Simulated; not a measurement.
Terminations of the (113) surface of germanium, measured from the surface '1 pair of surface atoms bonded, H on every dangling bond'. Atoms come from or go to: B: alpha boron, Cl: ½ Cl2(g), Ge: germanium, H: ½ H2(g), S: ⅛ S8(g), Si: silicon. ΔE is the energy of forming the row's surface from that one (negative: more stable at these reservoirs); the vacuum level's shift is aligned on the shared bottom. No zero-point or thermal terms. These are constructed structures in small cells; real faces may alloy, dewet or reconstruct in larger ones, and not all known structures of the face are among them. Slabs of about 14 Å with all that they carry, Fermi-Dirac smearing of 0.025 eV. Bottom of the slabs: built like the top, H on every dangling bond, free. Relaxed from the named starts with such symmetry as they have, on meshes of like density; energies extrapolated to zero smearing; no spin-orbit coupling, no U. Spin-polarised runs, if any, are marked in brackets, and their order is one that fits the cell; the others ran without spin. Where a second, spin-polarised start was run, the lower counts. A dash marks a value that is undefined for that row (no clear gap, or no work function of a gapped slab) or was not read reliably on its mesh.

Computed with PBE (plane waves to 420 eV, PAW).

```json
[
 {"surface": "1 pair of surface atoms bonded, H on every dangling bond", "atoms added per 1x1": "none", "ΔE per 1x1 (eV)": "0.00", "slab gap (eV)": "0.75", "shift of the vacuum level (eV)": "0.00", "work function (eV)": "–"},
 {"surface": "unpaired: 0 pairs of surface atoms bonded, no caps (1 Ge–Ge bonds formed)", "atoms added per 1x1": "-2 H", "ΔE per 1x1 (eV)": "0.87", "slab gap (eV)": "–", "shift of the vacuum level (eV)": "0.15", "work function (eV)": "–"},
 {"surface": "1 pair of surface atoms bonded, H on 3 of 4 dangling bonds, none on a one-bond Ge at depth 0.4 Å [spin, 1.0 μB a cell]", "atoms added per 1x1": "-0.5 H", "ΔE per 1x1 (eV)": "0.35", "slab gap (eV)": "–", "shift of the vacuum level (eV)": "0.07", "work function (eV)": "–"},
 {"surface": "1 pair of surface atoms bonded, Si on one of 4 atoms under the surface, Cl on every dangling bond", "atoms added per 1x1": "+2 Cl, -0.5 Ge, -2 H, +0.5 Si", "ΔE per 1x1 (eV)": "-2.68", "slab gap (eV)": "0.75", "shift of the vacuum level (eV)": "1.62", "work function (eV)": "–"},
 {"surface": "1 pair of surface atoms bonded, Si on one of 4 surface atoms, no caps", "atoms added per 1x1": "-0.5 Ge, -2 H, +0.5 Si", "ΔE per 1x1 (eV)": "1.00", "slab gap (eV)": "(withheld)", "shift of the vacuum level (eV)": "0.12", "work function (eV)": "–"},
 {"surface": "1 pair of surface atoms bonded, B on one of 4 atoms under the surface, no caps (1 Ge–Ge bonds formed) [spin start, no net moment]", "atoms added per 1x1": "+0.5 B, -0.5 Ge, -2 H", "ΔE per 1x1 (eV)": "1.49", "slab gap (eV)": "–", "shift of the vacuum level (eV)": "0.06", "work function (eV)": "4.71"},
 {"surface": "1 pair of surface atoms bonded, Si on one of 4 atoms under the surface, H on every dangling bond", "atoms added per 1x1": "-0.5 Ge, +0.5 Si", "ΔE per 1x1 (eV)": "(withheld)", "slab gap (eV)": "0.78", "shift of the vacuum level (eV)": "0.00", "work function (eV)": "–"},
 {"surface": "1 pair of surface atoms bonded, Si on all surface atoms, no caps", "atoms added per 1x1": "-2 Ge, -2 H, +2 Si", "ΔE per 1x1 (eV)": "1.42", "slab gap (eV)": "0.51", "shift of the vacuum level (eV)": "0.31", "work function (eV)": "–"},
 {"surface": "1 pair of surface atoms bonded, Cl on 3 of 4 dangling bonds, none on a paired Ge at depth 0.0 Å [spin, 0.8 μB a cell]", "atoms added per 1x1": "+1.5 Cl, -2 H", "ΔE per 1x1 (eV)": "-1.79", "slab gap (eV)": "–", "shift of the vacuum level (eV)": "1.43", "work function (eV)": "6.01"},
 {"surface": "1 pair of surface atoms bonded, B on one of 4 atoms under the surface, H on every dangling bond (1 B–Ge bonds formed) [spin start, no net moment]", "atoms added per 1x1": "+0.5 B, -0.5 Ge", "ΔE per 1x1 (eV)": "0.79", "slab gap (eV)": "–", "shift of the vacuum level (eV)": "0.36", "work function (eV)": "5.19"},
 {"surface": "1 pair of surface atoms bonded, Cl on both atoms of one pair (paired Ge at depth 0.0 Å), H elsewhere", "atoms added per 1x1": "+1 Cl, -1 H", "ΔE per 1x1 (eV)": "-1.46", "slab gap (eV)": "0.77", "shift of the vacuum level (eV)": "1.07", "work function (eV)": "–"},
 {"surface": "1 pair of surface atoms bonded, SH on every dangling bond (like top atoms buckled by 0.5 Å)", "atoms added per 1x1": "+2 S", "ΔE per 1x1 (eV)": "-1.26", "slab gap (eV)": "0.75", "shift of the vacuum level (eV)": "0.74", "work function (eV)": "–"}
]
```

Task: What belongs in the gaps?

Result: 
- 1 pair of surface atoms bonded, Si on one of 4 surface atoms, no caps, slab gap (eV): 0.39
- 1 pair of surface atoms bonded, Si on one of 4 atoms under the surface, H on every dangling bond, ΔE per 1x1 (eV): 0.05
